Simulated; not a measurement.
AlN, response to strain

Start from AlN in the zinc blende structure (space group F-43m, No. 216; a = 4.370 Å). Axes: x, y, z lie along the cube axes.

Strains are applied to the cell and any free atomic positions relax; under biaxial strain the out-of-plane vector relaxes too.

Computed with r2SCAN (PAW; 500 eV plane waves; scalar-relativistic without spin-orbit coupling).

Candidates:
(a) biaxial strain −2.08 %, plane normal [111], relaxed out of plane
(b) biaxial strain −0.42 %, plane normal [111], relaxed out of plane
(c) biaxial strain −1.67 %, plane normal [111], relaxed out of plane
(d) biaxial strain −2.50 %, plane normal [111], relaxed out of plane

### Question
Order them by out-of-plane strain, lowest first.

### Answer
(b) biaxial strain −0.42 %, plane normal [111], relaxed out of plane (+0.14 %), (c) biaxial strain −1.67 %, plane normal [111], relaxed out of plane (+0.57 %), (a) biaxial strain −2.08 %, plane normal [111], relaxed out of plane (+0.71 %), (d) biaxial strain −2.50 %, plane normal [111], relaxed out of plane (+0.86 %)

No phonon test of stability was made. This is not the structure that AlN has at room temperature and ambient pressure.
